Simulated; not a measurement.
Consider a 20-atom cell of K(Ta,Nb)O3 started in the perovskite structure, site fractions Ta 0.500, Nb 0.500, short-range order -1.00 among the nearest mixed sites (0 is random, a negative value favours unlike neighbours), space group Cm at the end. Its start:…

```yaml
crystal:
  lattice:
    - [4.05196, 4.07281, 0.00022]
    - [-4.04621, 4.06706, -0.00024]
    - [0.00046, -0.00002, 8.10618]
  atoms:
    - { symbol: K, position: [0.99278, 0.99790, 0.99938] }
    - { symbol: K, position: [0.99219, 0.99759, 0.49925] }
    - { symbol: K, position: [0.49206, 0.49747, 0.99932] }
    - { symbol: K, position: [0.49230, 0.49831, 0.49979] }
    - { symbol: Nb, position: [0.48607, 0.99686, 0.25738] }
    - { symbol: Ta, position: [0.48541, 0.99795, 0.75706] }
    - { symbol: Ta, position: [0.98639, 0.49703, 0.24177] }
    - { symbol: Nb, position: [0.98496, 0.49777, 0.74137] }
    - { symbol: O, position: [0.50932, 0.00021, 0.99735] }
    - { symbol: O, position: [0.50962, 0.00012, 0.49930] }
    - { symbol: O, position: [0.00922, 0.50018, 0.00145] }
    - { symbol: O, position: [0.00952, 0.50001, 0.49965] }
    - { symbol: O, position: [0.25927, 0.75099, 0.25058] }
    - { symbol: O, position: [0.26107, 0.75225, 0.74951] }
    - { symbol: O, position: [0.76098, 0.25238, 0.24953] }
    - { symbol: O, position: [0.75966, 0.25034, 0.74865] }
    - { symbol: O, position: [0.25948, 0.25067, 0.25008] }
    - { symbol: O, position: [0.26063, 0.24908, 0.74945] }
    - { symbol: O, position: [0.76089, 0.74913, 0.24932] }
    - { symbol: O, position: [0.75902, 0.75031, 0.74845] }
```

Computed with PBE (plane waves to 420 eV, PAW). Spin–orbit coupling is left out; the runs are not spin-polarised; PBE gaps are too small against experiment. Its k-point mesh 4×4×3, Fermi–Dirac width 0.01 eV.

Predict the alloy's volume, bond lengths and gap.

The volume per atom is 13.24 Å³, the K–O bonds comes out as 2.862 Å on average, from 2.774 to 2.986 (48) and the K–Nb bonds comes out as 3.504 Å on average, from 3.448 to 3.567 (16). The K–Ta bonds is 3.504 Å on average, from 3.452 to 3.563 (16). The Nb–O bonds is 2.028 Å on average, from 1.900 to 2.178 (12) and the PBE gap over the mesh and listed points off it comes out as 2.19 eV.
